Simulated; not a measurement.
Consider GeSe in the GeS type structure (space group Pnma, No. 62; a = 10.961 Å, b = 3.876 Å, c = 4.432 Å; layered, stacked along the Cartesian x axis).

All numbers come from PBE-D3(BJ), PAW, 420 eV (no spin-orbit coupling).

Before the change:

| Quantity | Value |
|---|---|
| Volume per atom | 23.54 Å³ |
| Band gap | 0.73 eV |

One thing is altered: the layers are restacked (one layer a cell, next layer shifted by [1/2, 0], start Cmc2_1; a/√3 is a third of the long diagonal of a hexagonal layer's cell, and shifts in brackets are in units of the in-plane vectors) and relaxed.

Starting cell:

```yaml
crystal:
  lattice:
    - [-3.87567, 0.00000, 0.00000]
    - [0.00000, -4.43211, 0.00000]
    - [1.93783, 0.00000, 5.48071]
  atoms:
    - { symbol: Ge, position: [0.75000, 0.88611, 0.00000] }
    - { symbol: Se, position: [0.27226, 0.49850, 0.04451] }
    - { symbol: Se, position: [0.98127, 0.99850, 0.46254] }
    - { symbol: Ge, position: [0.50353, 0.38611, 0.50706] }
```

Task: Estimate the effect on the band gap and gap character.

Result: The band gap increases by 0.06 eV, from 0.73 eV to 0.79 eV; the gap character (in this cell's own zone, which can be folded) is indirect, T–Y (33 % along) → Y–C_0 (11 % along).

No phonon test of stability was made. The program warned that a D3 coordination switch lies within reach, so dispersion energies are less smooth here. Labels are those of the standard path for the cell's own space group.
